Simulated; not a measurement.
The parent structure is CdTe (space group P3_121, No. 152; a cell from a computed database, its experimental status unchecked).

```cif
data_Cd3Te3
_chemical_formula_sum 'Cd3 Te3'
_space_group_name_H-M_alt 'P3121'
_space_group_IT_number 152
_space_group_name_Hall 'P 31 2"'
_cell_length_a 4.52382
_cell_length_b 4.52382
_cell_length_c 10.26154
_cell_angle_alpha 90.000
_cell_angle_beta 90.000
_cell_angle_gamma 120.000
loop_
_atom_site_label
_atom_site_type_symbol
_atom_site_symmetry_multiplicity
_atom_site_Wyckoff_symbol
_atom_site_fract_x
_atom_site_fract_y
_atom_site_fract_z
_atom_site_occupancy
Cd1 Cd 3 a 0.50535 0.50535 0.00000 1
Te1 Te 3 b 0.50271 0.50271 0.50000 1
```

Method: PBEsol/PAW, without spin-orbit coupling.

Before the change:

```
Quantity            Value
---------------  --------
c/a ratio           2.268
Volume per atom  30.31 Å³
```

Now apply this change: cell and atoms relaxed at a pressure of 1.5 GPa.

Question: Estimate the effect on the c/a ratio.

Answer: The c/a ratio goes up by 0.038, from 2.268 to 2.306.

Question: How does this affect the volume per atom?

Answer: The volume per atom falls by 1.44 Å³, from 30.31 Å³ to 28.87 Å³.

The change is more than a plain elastic squeeze: under load the atoms also move away from nearly symmetric positions (Cd x from 0.505 to 0.575), and the four nearly equal Cd–Te bonds (2.83 and 2.84 Å) split into two of 2.77 Å and two of 2.88 Å. Stability against distortions was not tested. This is not the structure that CdTe has at room temperature and ambient pressure.
